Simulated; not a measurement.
Antifluorite K2O was calculated with B3LYP (VWN-RPA form) (PAW).

Settings: plane-wave cutoff 460 eV, 8×8×8 k mesh, Fermi–Dirac smearing 0.01 eV, scalar-relativistic PAW data made under PBE.

Properties against volume:

```
V (Å³/atom)  P (GPa)  direct gap at Γ (eV)  smallest gap on the k mesh (eV)
-----------  -------  --------------------  -------------------------------
21.294          1.77                 4.091                            3.565
21.887          0.80                 3.945                            3.460
22.410          0.05                 3.823                            3.371
23.010         -0.70                 3.691                            3.275
23.571         -1.30                 3.574                            3.189
```

The fundamental gap (3.37 eV at the equilibrium volume, on the SCF mesh) lies elsewhere than Γ–Γ.
